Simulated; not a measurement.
**Thickness series in PbS**

The reference is PbS (space group Cmcm, No. 63; a cell from a computed database, its experimental status unchecked; a layered crystal).

```cif
data_Pb2S2
_chemical_formula_sum 'Pb2 S2'
_space_group_name_H-M_alt 'P 1'
_space_group_IT_number 1
_cell_length_a 6.22042
_cell_length_b 6.22042
_cell_length_c 4.26049
_cell_angle_alpha 90.000
_cell_angle_beta 90.000
_cell_angle_gamma 141.230
loop_
_space_group_symop_operation_xyz
  'x, y, z'
loop_
_atom_site_label
_atom_site_type_symbol
_atom_site_fract_x
_atom_site_fract_y
_atom_site_fract_z
_atom_site_occupancy
Pb1 Pb 0.87237 0.12763 0.75000 1
Pb2 Pb 0.12763 0.87237 0.25000 1
S1 S 0.64373 0.35627 0.75000 1
S2 S 0.35627 0.64373 0.25000 1
```

Free-standing slabs (4 atom(s) a layer) normal to the stacking axis with 15 Å of vacuum; in-plane cell relaxed.

The values are results of plane-wave PAW DFT at the r2SCAN+rVV10 level (unnamed code 500 eV), no spin-orbit coupling, earlier PAW set, not measurements.

Notes on the quantities. layer's space group: with vacuum.

| variant | band gap | gap character | layer's space group | shortest interatomic distance |
|---|---|---|---|---|
| base | 1.34 eV | – | – | 2.683 Å |
| 1 layer | 2.12 eV | indirect, Y–Γ (22 % along) → Γ–X (89 % along) | P4/nmm (No. 129) | 2.657 Å |
| 2 layers | (withheld) | indirect, k = (0, 3/8, 0) in the run's primitive reciprocal basis → Γ | Pmma (No. 51) | 2.668 Å |
| 3 layers | (withheld) | indirect, k = (0, 3/8, 0) in the run's primitive reciprocal basis → Γ | Pmmn (No. 59) | 2.670 Å |
| 4 layers | 1.57 eV | indirect, k = (0, 3/8, 0) in the run's primitive reciprocal basis → Γ | Pmma (No. 51) | 2.668 Å |

Problem. Complete the table.

Solution. 
- 2 layers, band gap: 1.80 eV
- 3 layers, band gap: 1.65 eV

With Pb present, leaving out spin-orbit coupling can change the band edges. Stability against distortions was not tested. This is not the structure that PbS has at room temperature and ambient pressure. k-point labels follow each cell's own Brillouin zone.
